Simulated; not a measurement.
Consider SiC (space group P6_3mc, No. 186).

```
SiC
1.0
    3.09500     0.00000     0.00000
   -1.54750     2.68035     0.00000
    0.00000     0.00000    15.18649
Si C
6 6
Direct
  0.00000   0.00000   0.99982
  0.00000   0.00000   0.49982
  0.66667   0.33333   0.83309
  0.33333   0.66667   0.33309
  0.66667   0.33333   0.16660
  0.33333   0.66667   0.66660
  0.00000   0.00000   0.87447
  0.00000   0.00000   0.37447
  0.66667   0.33333   0.70810
  0.33333   0.66667   0.20810
  0.66667   0.33333   0.04161
  0.33333   0.66667   0.54161
```

Cartesian axes are those of the cell as printed.

All numbers come from PBE/PAW, no spin-orbit coupling, earlier PAW set.

Now apply this change: strain tensor (xx, yy, zz, yz, xz, xy) = (−0.23, +1.26, −1.44, −0.49, −0.63, −2.25) %, atoms relaxed at fixed cell.

Q: What happens to the stress?

A: The stress (xx, yy, zz, yz, xz, xy; compression positive) is (0.44, -4.41, 7.07, 1.52, 1.91, 8.06) GPa.

Whether these cells are dynamically stable was not tested.
